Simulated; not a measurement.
Native point defects in zinc-blende BN, B-rich limit (Δμ(B) = 0.00 eV, Δμ(N) = -2.35 eV), Fermi level 0.40 eV above the valence-band maximum.

The numbers are results of PBE, PAW (plane waves to 420 eV), not measurements. Details: 64-site cell; 2×2×2 shifted k-points; host gap 4.46 eV; charged states image-corrected; corrections pass 1 eV, so highly charged states may be off by several tenths; flagged in the runs: for some of the defects a doubtful potential alignment, a strain field that reaches the edge of the cell.

```
defect                                         charge  E_f at the VBM (eV)
---------------------------------------------  ------  -------------------
B interstitial                                     +3                 5.24
B interstitial                                     +2                 7.25
B interstitial                                     +1                 7.93
B interstitial                                      0                11.48
N vacancy (broken-bond start)                      +1                 1.46
N vacancy (broken-bond start)                       0                 5.21
N interstitial started as a split pair with N      +1                10.34
N interstitial started as a split pair with N       0                11.38
N interstitial started as a split pair with N      −1                14.00
```

**Question.** Which of these defects is cheapest at this Fermi level, each in its lowest charge state (E_f = E_f(VBM) + q E_F)?

**Answer.** N vacancy (broken-bond start): q = +1, 1.46 + (+1)(0.4) = 1.86 eV; B interstitial: q = +3, 5.24 + (+3)(0.4) = 6.44 eV; N interstitial started as a split pair with N: q = +1, 10.34 + (+1)(0.4) = 10.74 eV. Not listed: B on the N site, B vacancy. The N vacancy's +1 state relaxed from its broken-bond start back to four equally distant B neighbours, so it is the plain vacancy. The cheapest of those listed is N vacancy (broken-bond start).
